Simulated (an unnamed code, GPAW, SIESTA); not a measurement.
## Code comparison for Mg₂NiH₄ (Imm2, 7 atoms in the cell)

Band-structure calculation.

```xyz
7
Lattice="-2.2626 3.1646 2.2918 2.2626 -3.1646 2.2918 2.2626 3.1646 -2.2918" Properties=species:S:1:pos:R:3 pbc="T T T"
Mg     0.0000     1.5844     2.3344
Mg     2.2626     1.5801     0.0426
Ni     0.0000     0.0000     0.1762
H      2.2626    -1.6959     2.0562
H      2.2626     1.6959     2.0562
H      3.3421     0.0000     1.1774
H      1.1831     0.0000     1.1774
```

Shared settings, as the unnamed code writes them: kpoints.mp_grid.grid = 7 7 7; scf.occupations.method = fermi_dirac; scf.occupations.width = 0.05 eV. Potentials and cutoffs stand in the table.

```tsv
code	model	gap along the path (eV)	smallest direct gap (eV)	cutoff
GPAW	LDA (Perdew-Wang 92), GPAW PAW datasets LDA (gpaw-data 1.0.1)	0.24	1.84	800 eV
SIESTA	LDA PW92, numerical atomic orbitals TZP, PseudoDojo LDA standard norm-conserving potentials (rewritten from UPF to PSML)	0.17	1.78	grid 300 Ry
unnamed code	LDA (PW92), PAW files made with PBE	0.21	1.82	default
```

The spread over the programs that give each value: gap along the path within 0.07 eV; smallest direct gap within 0.06 eV. The programs sampled the path at different k-points (GPAW at 40 in all, SIESTA at 107), so part of these differences may come from the sampling.

SIESTA uses small atom-centred bases, whose incompleteness enters pressures, forces and empty levels differently from a plane-wave cutoff.

The starting cell comes from a database of computed structures (which also holds hypothetical and non-ambient phases and stackings), without a prior relaxation at this level. Mg₂NiH₄ is monoclinic at room temperature, so these gaps belong to this Imm2 cell and not to the known room-temperature phase.

Left out of this page: CP2K (not drawn, or without a comparable value).

Keys are those of the unnamed code.
